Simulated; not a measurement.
Starting structure for a constructed model of the (111) surface of fcc Ag, a layer of Re in place of the third plane (bottom of the slab: a bare face, its two planes held).

```yaml
crystal:
  lattice:
    - [2.93338, 0.00000, 0.00000]
    - [-1.46669, 2.54038, 0.00000]
    - [0.00000, 0.00000, 28.50000]
  atoms:
    - { symbol: Ag, position: [0.33333, 0.66667, 0.28864] }
    - { symbol: Ag, position: [0.66667, 0.33333, 0.37268] }
    - { symbol: Ag, position: [0.00000, 0.00000, 0.45672] }
    - { symbol: Re, position: [0.33333, 0.66667, 0.54202] }
    - { symbol: Ag, position: [0.66667, 0.33333, 0.62732] }
    - { symbol: Ag, position: [0.00000, 0.00000, 0.71136] }
```

Computed with PBE (plane waves to 420 eV, PAW).

Set-up: 6 atoms, 12.0 Å thick at the start with caps and adatoms (thin: gaps and levels are the slab's own); mesh 15x15x1; 0.1 eV smearing; dipole correction on; 2 atoms held, the rest relaxed; symmetry of the start imposed; no spin, no spin-orbit, no U. Held atoms (counted from 1): 1, 2.

Which atoms move most when this structure relaxes, how far, and what energy is gained?

the energy falls by 0.070 eV. In PBE it is, or lies within 0.01 eV a 1x1 cell of, the lowest of the 2 structures of its composition computed so far; subsurface sites and larger cells were not tried. Moves over a fifth of the largest (Å, atoms counted from 1):

```json
[
 {"atom": "Ag6", "Δx": "0.00", "Δy": "0.00", "Δz": "-0.30"},
 {"atom": "Ag5", "Δx": "0.00", "Δy": "0.00", "Δz": "-0.26"},
 {"atom": "Re4", "Δx": "0.00", "Δy": "0.00", "Δz": "-0.14"}
]
```

Path of the relaxation:

```json
[
 {"step": "1", "E − E_final (eV)": "0.070", "largest force component (eV/Å)": "0.420"},
 {"step": "2", "E − E_final (eV)": "0.034", "largest force component (eV/Å)": "0.419"},
 {"step": "3", "E − E_final (eV)": "0.001", "largest force component (eV/Å)": "0.075"},
 {"step": "4", "E − E_final (eV)": "0.000", "largest force component (eV/Å)": "0.027"},
 {"step": "5", "E − E_final (eV)": "0.000", "largest force component (eV/Å)": "0.000"}
]
```
